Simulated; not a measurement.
Defect calculation: V_O in spinel ZnGa2O4

These are PBE, PAW (plane waves to 420 eV) values and carry that method's errors. A 1×1×1 supercell of 56 sites was used; the energies come from a 2×2×2 Γ-centred sampling of its zone. Site at the start: the O site. Finite-size correction: monopole term and site-potential alignment. Dielectric constants: PBE linear response of the host. A cell of this size leaves errors of a few tenths of an eV.  Spin–orbit coupling is left out. Each state is the lowest found from its start.

| charge | moment (μB) | point group | largest move off a lattice site (Å) | image correction with alignment (eV) |
|---|---|---|---|---|
| +2 | not spin-polarised | C3v | 0.51 | 0.40 |
| +1* | fractional | – | 0.19 | – |
| 0 | not spin-polarised | C3v | 0.33 | 0.00 |
| −1* | quenched | C3v | 0.37 | – |

* At this level the carrier isn't localised at the defect: at charge +1 electrons occupy the conduction band; at charge −1 electrons occupy the conduction band. Such a state is shallow or no state of the defect, and this cell gives it no level.

Point groups are those of the whole cell at tolerances of 0.03 and 0.1 Å ("near" where only the looser one holds); none is given for unsettled states.

Starting moments that weren't kept: charge −1 began with 1 μB and ended with 0.0.

Flagged in the runs: a host whose relaxation on this sampling wasn't shown to rest, a strain field that reaches the edge of the cell.

All states together cost roughly 60 core-minutes.
